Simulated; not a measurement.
## Response to strain in TiO2

Base system: TiO₂ in the anatase structure (space group I4_1/amd, No. 141; a = 3.7988 Å, c = 9.7007 Å). Axes: x, y, z lie along a, b, c of the conventional cell.

Strains are applied to the cell and any free atomic positions relax.

All numbers come from PBE, no spin-orbit coupling.

Candidates:
(a) uniaxial strain ε_zz = −1.20 %
(b) uniaxial strain ε_zz = −3.00 %
(c) uniaxial strain ε_zz = −2.40 %

Notes on the quantities. energy relative to the base: free energy F.

Task: Order them by energy relative to the base, lowest first.

Result: (a) uniaxial strain ε_zz = −1.20 % (+1.0 meV/atom), (c) uniaxial strain ε_zz = −2.40 % (+4.0 meV/atom), (b) uniaxial strain ε_zz = −3.00 % (+6.3 meV/atom)

Whether these cells are dynamically stable was not tested. The final runs are not spin-polarised.
